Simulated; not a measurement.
## Predicting one run from its neighbours: the energy against the cutoff, BP (R3m, 2 atoms in the cell)

```xyz
2
Lattice="0.0000 2.2814 2.2814 2.2814 0.0000 2.2814 2.2814 2.2814 0.0000" Properties=species:S:1:pos:R:3 pbc="T T T"
B      0.0289     0.0289     0.0289
P      1.1407     1.1407     1.1407
```

Method: PBE (plane waves, PAW).

Base settings: basis.ecutwfc = 420 eV; kpoints.mp_grid.grid = 9 9 9; hamiltonian.xc = pbe; hamiltonian.pseudopotentials = {kind: paw} (the program's default PAW files); scf.occupations.method = fermi_dirac; scf.occupations.width = 0.05 eV.

The last step of the ladder, which sets the zero, is basis.ecutwfc = 1010 eV.

The starting cell has typed, rounded lattice constants, without a prior relaxation at this level. Its lattice was rescaled by up to half a per cent. One atom was moved a little off its site on purpose. Forces in the cell shown exceed 1 eV/Å.

An empirical form for the window shown: the miss falls exponentially with the largest wave vector, which goes as √cutoff: ln(ΔF) = a + b·√cutoff.

| basis.ecutwfc | √cutoff (√eV) | F less the last step's (meV/atom) | ln of it |
|---|---|---|---|
| 210 eV | 14.491 | 389.21 | 5.964 |
| 230 eV | 15.166 | ? | ? |
| 250 eV | 15.811 | 155.68 | 5.048 |
| 295 eV | 17.176 | 50.56 | 3.923 |
| 335 eV | 18.303 | 16.79 | 2.821 |

Problem. Fit the line to the 4 rows given and predict the withheld one.

Solution. Means: x̄ = 16.445, ȳ = 4.4390. Σ(x − x̄)(y − ȳ) = -6.749 and Σ(x − x̄)² = 8.207, so b = -0.8224 and a = ȳ − b·x̄ = 17.963; ΔF halves for each 0.84 in √cutoff. The largest residual of the fitted rows is 0.090. At x = 15.166 the line gives 5.490, that is 242 meV/atom. The run gave 249.99 meV/atom, a miss of 7.99 meV/atom (3 %). The table is a window of a longer ladder. The rows were chosen because the form fits them, the withheld one included, so this shows the method and is no test of the form.

Left out of this page: 10 runs of the series outside the window shown, repeating another row's setting, or not comparable.

Keys are those of the program.
